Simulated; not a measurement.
## Smallest direct gap on the k points sampled of BaF2 (P6₃/mmc, No. 194, 6 atoms in the cell; start mp-8644; a measured phase of this formula has another space group) at several levels of theory

No measured value is used here.

```json
[
 {"level (code)": "LDA", "value (eV)": "6.16"},
 {"level (code)": "PBEsol+SOC", "value (eV)": "6.18"},
 {"level (code)": "r²SCAN+SOC", "value (eV)": "?"},
 {"level (code)": "r²SCAN0", "value (eV)": "9.56"},
 {"level (code)": "G0W0@PBEsol", "value (eV)": "9.76"}
]
```

### Question
Some entries are withheld; supply them.

### Answer

- r²SCAN+SOC, value (eV): 6.97

At these levels the smallest gap is indirect and lower: LDA 5.97, PBEsol+SOC 5.98, r²SCAN+SOC 6.77, r²SCAN0 9.36, G0W0@PBEsol 9.56 eV. Computed values are for a static lattice. Spin–orbit coupling is included only where a level's name says +SOC; with heavier elements it mostly lowers gaps and can invert bands.  Values are at the PBEsol cell. Cutoffs and k meshes differ between the levels. The program's density-functional and Hartree–Fock values are scalar-relativistic unless marked +SOC, with PAW data made under PBE.

A start named mp-… is a Materials Project structure, which need not be a measured phase.
